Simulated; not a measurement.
The starting structures come from a database of crystals and need not be the phases stable at ambient conditions.

By PBEsol, the system below comes out a metal.

Number of open channels a spin (the run has no spin polarisation) at the Fermi level over the two-dimensional zone of InSb (Fm-3m, rock salt, not sure to be the ambient phase, 2 atoms a cell, 29.0 Å³ an atom, -3 GPa at this level), current along the normal of (111), in fractions of the in-plane reciprocal vectors; no spin-orbit coupling.

The numbers are results of PBEsol (plane waves, PAW), not measurements.

```
|999666666669996333333336|
|699966696669996333363333|
|669966666666996633333333|
|666696663666966663330333|
|666669693396966666363363|
|966666966366966666933333|
|669669693663969669663333|
|666633636393636336666333|
|666663363666636336666633|
|666669669636369669666666|
|999666633666666336666999|
|999999996636963669999999|
|999966663366666633666699|
|666666696696363696696666|
|633666663363666636336666|
|633366663363639363633666|
|633336696696936639696696|
|933333966666966366966666|
|636336366666969339696666|
|633303336666966636669666|
|633333333669966666666996|
|633336333369996669666999|
|963333333369996666666699|
|996666966669996666966669|
```
Scale: ten equal steps from 0 (start of '0') to 3 (end of '9'), in the order '0123456789'; x runs from -0.500 to 0.458, y from -0.500 (bottom) to 0.458 (top).

Question: The cell's area is 16.36 Å². Estimate the mean number of channels and the conductance per area of one spin.

Answer: Mean 1.93 channels, under 1 % of the zone closed (the two points marked '0'); G/A = 3.874 × 10⁻⁵ S × 1.93 / 16.36 Å² = 0.46 × 10¹⁵ S/m².
